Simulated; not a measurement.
A periodic model of liquid or glassy (it is in mid-quench) carbon (C80): The frame is taken from the quench, at a set temperature of 3262 K (mean kinetic temperature of the ramp that ends there 3479 K), run with the CHGNet potential and a short-range wall. The volume is set by the preparation, not predicted. It is a model cell: composition and starting density were chosen by hand, and all elements were melted together. Levels lie close to the Fermi energy in this frame, and no moments were tried. The stretch lasted under a few ps.

```xyz
80
Lattice="8.9281 0.0000 0.0000 0.0000 8.9281 0.0000 0.0000 0.0000 8.9281" Properties=species:S:1:pos:R:3 pbc="T T T"
C      8.6411     5.1666     1.0211
C      5.5392     4.5354     7.6491
C      5.6391     1.0486     6.6933
C      3.1614     6.7944     0.7297
C      8.4680     6.0014     7.6194
C      0.7407     2.3524     5.4178
C      8.7415     8.1147     6.3213
C      8.6950     6.4674     1.7140
C      0.3836     1.0339     4.9417
C      2.3795     4.5117     6.3202
C      4.2149     7.4018     4.6977
C      7.6100     2.3330     0.3788
C      8.1210     2.7343     3.5710
C      0.8719     6.8361     1.0838
C      1.1795     2.4623     6.7061
C      6.0739     4.4305     6.3633
C      8.5821     4.7517     8.4807
C      5.4281     8.8444     7.6388
C      6.8990     0.8478     3.1371
C      5.3978     0.6948     5.4477
C      7.5225     3.7678     4.0621
C      2.2235     6.7787     1.8812
C      5.6343     0.1960     2.0316
C      3.2834     2.4579     1.4356
C      2.2012     4.5222     4.6698
C      2.0468     8.2165     8.2437
C      7.6307     8.8129     3.5798
C      1.9853     2.2764     1.0740
C      5.0606     8.2660     5.4171
C      7.0648     6.6057     3.6737
C      0.5337     0.3377     6.1288
C      3.5722     5.2222     6.6364
C      7.2207     7.6066     8.8002
C      5.3264     7.8025     2.2172
C      5.4288     3.2668     5.6252
C      0.7036     7.6323     8.7190
C      7.8681     1.9738     2.6008
C      7.6327     3.6555     8.6522
C      0.6561     3.0490     1.3499
C      3.1674     5.4394     4.2703
C      3.2287     7.8646     8.8875
C      3.3608     6.2720     5.1837
C      8.5813     7.5878     7.8594
C      3.6590     5.8814     3.0159
C      4.2354     0.1392     8.5719
C      6.2746     2.9299     4.5537
C      5.2566     0.7981     0.8228
C      4.1591     7.2032     3.0434
C      4.3985     5.3323     7.8059
C      0.4990     0.9263     2.7436
C      2.5053     3.0362     7.0621
C      0.4995     3.5573     3.3442
C      1.7982     0.8837     8.2725
C      1.0187     1.2384     7.1745
C      5.0281     2.2993     6.8134
C      4.4356     3.3360     1.4064
C      1.6500     1.0620     1.9033
C      6.1237     1.9329     0.4944
C      3.6276     2.1851     7.4378
C      0.0650     4.1209     1.9815
C      3.9982     5.6315     0.3971
C      6.9633     5.3051     5.5666
C      7.1477     7.8443     4.5259
C      1.1743     3.5197     4.6525
C      7.7905     6.1482     6.1399
C      6.2684     8.0897     8.1118
C      0.0606     0.3802     3.9541
C      2.7900     0.2381     2.0922
C      3.8439     4.8785     1.6177
C      8.4978     2.0734     1.4246
C      5.4980     3.1054     0.5875
C      6.2121     4.0121     8.7311
C      6.7774     6.9486     2.3695
C      3.2585     1.1014     7.9905
C      7.3260     5.0674     4.1004
C      2.9158     7.9790     2.7495
C      6.1353     1.3672     4.2705
C      7.8300     7.5421     5.7284
C      7.4804     6.9733     1.1305
C      3.9357     1.0821     1.5066
```

Level of theory: PBE-D3(BJ), scalar-relativistic without spin-orbit coupling (plane waves to 420 eV, PAW). Sampling: one k-point at (1/4, 1/4, 1/4); Fermi-Dirac width 0.1 eV; no spin polarisation. One k-point is coarse where levels lie close to the Fermi energy, as here: forces can move by some tenths of an eV/Å on a denser mesh.

Task: What static pressure (without the ions' kinetic part) does the frame have on this sampling and cutoff?

Result: 11.52 GPa

Task: Predict the force on each atom.

Result: 
```tsv
atom	Fx	Fy	Fz
C1	2.58	-3.51	3.99
C2	-0.16	4.30	2.20
C3	-1.08	1.71	4.50
C4	3.56	-4.31	0.47
C5	-2.60	-1.97	-3.28
C6	1.29	4.57	-4.42
C7	6.22	5.58	9.68
C8	-2.65	-1.18	-1.89
C9	3.84	6.09	10.67
C10	6.20	-2.64	1.26
C11	0.20	-0.40	2.24
C12	-1.80	-0.98	-2.45
C13	7.41	6.28	1.32
C14	4.40	4.22	-0.90
C15	2.90	0.52	1.81
C16	0.68	-0.51	-5.76
C17	-0.83	4.54	0.81
C18	-5.12	3.98	-3.63
C19	-6.35	5.51	-4.97
C20	3.85	-2.67	-7.97
C21	-8.37	-2.60	1.42
C22	-0.01	1.40	-1.31
C23	0.64	-1.47	0.60
C24	6.04	-1.18	-0.19
C25	-1.68	-3.92	6.84
C26	-3.79	1.78	4.25
C27	4.70	-5.77	5.54
C28	-5.00	1.22	3.40
C29	-2.00	-1.68	-1.90
C30	1.66	-3.08	0.38
C31	-1.90	-0.57	3.75
C32	-4.48	3.42	-2.07
C33	2.41	-1.55	1.04
C34	1.05	-4.60	2.95
C35	2.59	1.51	3.13
C36	7.96	-0.46	3.08
C37	-4.13	-8.04	-0.14
C38	-2.42	-1.97	-0.72
C39	3.16	-4.18	-0.20
C40	-3.73	-5.04	-7.32
C41	-0.57	4.98	-4.14
C42	7.23	7.02	8.06
C43	0.18	-3.92	-1.04
C44	-2.18	-6.06	-6.03
C45	-0.77	-1.68	-0.50
C46	-1.97	-3.69	1.32
C47	-1.74	1.82	0.64
C48	2.13	4.92	0.83
C49	-0.55	-0.92	2.51
C50	3.63	-1.20	-2.98
C51	-3.04	4.13	-3.37
C52	-1.70	-0.35	-1.77
C53	4.22	-5.04	-2.67
C54	-0.72	-3.92	1.77
C55	-1.83	1.26	-1.26
C56	-6.39	4.82	0.84
C57	-1.68	-1.36	2.16
C58	1.79	-1.82	-0.35
C59	1.82	7.01	-4.10
C60	2.97	3.97	-0.52
C61	-2.74	0.32	1.33
C62	-3.88	-5.27	0.84
C63	0.20	-4.16	-1.52
C64	0.82	1.61	-7.57
C65	1.90	2.90	5.74
C66	3.37	-3.72	1.47
C67	-2.26	-4.56	-12.83
C68	2.60	2.17	-0.55
C69	4.16	-1.40	-0.38
C70	0.49	0.81	-4.22
C71	-0.72	1.92	0.60
C72	2.64	1.25	-0.84
C73	-4.89	3.26	-4.68
C74	-1.59	-3.69	3.94
C75	-2.08	7.51	2.81
C76	-1.69	-2.35	-1.65
C77	-1.65	5.19	2.03
C78	-5.67	-6.84	-5.41
C79	-2.20	1.35	2.94
C80	-2.89	1.40	2.35
```
(forces in eV/Å)
